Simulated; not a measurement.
AlAs under load (space group I-4m2), PBEsol with spin-orbit coupling, rigid bands. Condition of this run: biaxial stress xx = yy = -1 GPa (compression positive) (the target of the relaxation). Band gap 1.17 eV, N_c = 6.31e18 cm⁻³ and N_v = 9.76e18 cm⁻³ at 300 K, conductivity masses along y (a = (0.00, 2.86, 2.81) Å; b = (2.86, 0.00, 2.81) Å; c = (2.86, 2.86, 0.00) Å) of 0.265 mₑ (electrons) and 0.598 mₑ (holes). Take k_BT = 0.02585 eV.

**Question.** What thermal injection velocity √(2k_BT/πm) limits a ballistic channel along the direction named?

**Answer.** 1.05e7 cm/s for electrons and 6.96e6 cm/s for holes, a ratio of √(m_h/m_e) = 1.50, for dilute carriers.

**Question.** A film of it is 2 nm thick, with its normal along the direction named. Estimate the confinement energies in an infinite well.

**Answer.** ħ²π²/(2m t²) = 0.376 eV·nm²/(m/mₑ × t²) gives 355 meV for electrons and 157 meV for holes, so the gap would widen to about 1.68 eV. Finite barriers and nonparabolic bands lower this, and with several valleys or bands the heaviest mass along the normal sets the lowest level, not this average.

**Question.** What built-in voltage has an abrupt junction with N_A = 1e16 and N_D = 1e17 cm⁻³, all dopants ionised?

**Answer.** V_bi = E_g/e − (k_BT/e) ln(N_c N_v/(N_A N_D)) = 1.17 − 0.02585 × 11.03 = 0.88 V, for the computed gap.

Rigid bands with the computed gap; masses take one relaxation time for all states.
